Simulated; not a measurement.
GaAs under load (space group R3m), r2SCAN with spin-orbit coupling, rigid bands run with an electronic-structure code. Condition of this run: uniaxial stress along [111] of 1 GPa (compression positive) (the target of the relaxation). Band gap 0.88 eV, N_c = 3.32e17 cm⁻³ and N_v = 6.54e18 cm⁻³ at 300 K, conductivity masses of 0.0598 mₑ (electrons) and 0.357 mₑ (holes), both along a cube axis; under this stress holes are lighter along [111] and heavier across it. Take k_BT = 0.02585 eV.

### Question
Find the intrinsic carrier density and the intrinsic Fermi level.

### Answer
n_i = √(N_c N_v) exp(−E_g/2k_BT) = 1.47e18 × exp(−17.02) = 6.0e10 cm⁻³. The level lies (k_BT/2) ln(N_v/N_c) = 39 meV from mid-gap (positive towards the conduction band). Each 0.1 eV added to the gap lowers n_i by a factor of 6.9.

### Question
What thermal injection velocity √(2k_BT/πm) limits a ballistic channel along a cube axis, estimated from the conductivity masses?

### Answer
2.20e7 cm/s for electrons and 9.00e6 cm/s for holes, a ratio of √(m_h/m_e) = 2.44, for dilute carriers.

Rigid bands with the computed gap; masses take one relaxation time for all states.
